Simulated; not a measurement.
Gap of wurtzite MgSe, (10-10) cell, strained to AlAs (MgSe held in this type, which need not be the stable form; held in plane at the lattice of AlAs), on one geometry relaxed at PBE.

Levels used, each named beside its values: r2SCAN (plane waves to 500 eV, PAW); HSE06 (plane waves to 420 eV, PAW). Geometries and values that name no level are of the first. No spin–orbit coupling. Its k-point mesh 8×5×4, Fermi–Dirac width 0.01 eV. HSE06 ran on meshes of its own (5×3×3); its edges and gaps are taken over the mesh and over extra points off it, mostly where PBE has its edges.

```tsv
level	gap (eV)
r2SCAN	?
HSE06	3.54
```

Problem. Fill in the missing entries.

Solution. 
- r2SCAN, gap (eV): 3.26
